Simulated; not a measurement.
Consider Tl in the hcp (Mg type) structure (space group P6_3/mmc, No. 194).

```
CELL_PARAMETERS angstrom
      3.45826     0.00000     0.00000
     -1.72913     2.99494     0.00000
      0.00000     0.00000     5.52339
ATOMIC_POSITIONS crystal
  Tl 0.33333 0.66667 0.75000
  Tl 0.66667 0.33333 0.25000
```

Levels (PAW): PBEsol (420 eV, no spin-orbit coupling); PBEsol+SOC (420 eV, with spin-orbit coupling).

The geometry is relaxed with PBEsol.

| Item | Value |
|---|---|
| PBEsol pressure | -0.1 GPa |

### Question
How does going to PBEsol+SOC change the pressure?

### Answer
The pressure falls by 0.57 GPa (-0.1 GPa → -0.6 GPa).

Single points use the geometry relaxed with PBEsol. The spin-orbit shifts are approximate. No phonon test of stability was made.
